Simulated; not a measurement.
Sn on the 1x1 (0001) surface of hcp Co, ferromagnetic, one in a 3x3 cell, energies for each (48.4 Å²). Energies are against an atom of beta tin, without zero-point or thermal terms; each row is named by its start.

All values below come from PBE (plane waves to 420 eV, PAW).

Model: 37-atom slab, 6.0 Å thick at the start under the adsorbate (thin: gaps and levels are the slab's own), 5x5x1 mesh, Fermi-Dirac 0.1 eV, dipole correction, 18 atoms held, the rest relaxed; each run with such symmetry as its start has; spin-polarised, no spin-orbit, no U, no dispersion correction.

A negative adsorption energy means that the adsorbate is more stable on the surface than in its reference. Heights count from the host atoms within 0.3 Å of the top one.

```json
[
 {"starting site": "top Co", "E_ads (eV)": "-0.41", "height (Å)": "2.24", "nearest host atom (Å)": "Co 2.39", "bonded to": "Co", "Δ work function (eV)": "-0.58", "lateral drift (Å)": "0.0", "moment (μB)": "60.0"},
 {"starting site": "hollow Co-Co-Co", "E_ads (eV)": "-0.73", "height (Å)": "2.16", "nearest host atom (Å)": "Co 2.61", "bonded to": "3 Co", "Δ work function (eV)": "-0.47", "lateral drift (Å)": "0.0", "moment (μB)": "59.9"},
 {"starting site": "hollow Co-Co-Co over Co at depth 2.0 Å", "E_ads (eV)": "-0.73", "height (Å)": "2.14", "nearest host atom (Å)": "Co 2.60", "bonded to": "3 Co", "Δ work function (eV)": "-0.46", "lateral drift (Å)": "0.0", "moment (μB)": "59.7"}
]
```
